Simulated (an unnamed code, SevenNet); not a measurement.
**NiAs-type CoSb: properties by level of theory**

```tsv
level (code)	lattice parameter a (Å)	lattice parameter c (Å)
SevenNet-0	3.874	5.214
SevenNet-l3i5	3.874	5.216
r²SCAN (unnamed code)	?	5.154
```

Question: What belongs in the gaps?

Answer: 
- r²SCAN (unnamed code), lattice parameter a (Å): 3.848

The unnamed code's density-functional and Hartree–Fock values are scalar-relativistic unless marked +SOC, with PAW data made under PBE.

The crystal itself was run without spin with r²SCAN; a magnetic state was not tried in these runs.

Static lattice: no zero-point or thermal effects.
